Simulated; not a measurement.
Zinc-blende ZnO (metastable phase) was calculated with LDA (plane waves, PAW).

Run with plane-wave cutoff 520 eV, 12×12×12 k mesh, Fermi–Dirac smearing 0.01 eV, scalar-relativistic PAW data made under PBE.

The direct gap at Γ against volume; x = 100 ln(V/11.313 Å³). One gap is withheld.

```tsv
V (Å³/atom)	x	gap (eV)
10.634	-6.19	0.794
10.860	-4.09	0.763
11.086	-2.03	0.732
11.313	0.00	0.702
11.539	1.98	0.672
11.765	3.92	0.643
11.991	5.82	?
```

Problem. Fit a straight line to the rows shown, give the volume deformation potential and predict the withheld gap.

Solution. Means of the 6 rows: x̄ = -1.068, ȳ = 0.7177 eV. Σ(x − x̄)(y − ȳ) = -1.0701 and Σ(x − x̄)² = 71.604, so the slope is -0.0149 eV per unit of x, and dE_g/d ln V = -1.5 eV. At x = 5.82: 0.7177 + (-0.0149) × (5.82 − (-1.068)) = 0.615 eV. The run gives 0.614 eV, 0.001 eV below the line.

Measured, for comparison: band gap 3.27 eV (temperature not stated, no zero-point or thermal correction, thin film (phase not grown in bulk); the source names no primary; as tabulated in Aras and Kılıç (2014), arXiv:1312.4272). Computed (rounded) less measured: band gap -2.57 eV.

Note: each row is a single point with the ideal zinc-blende structure held; only the volume changes.
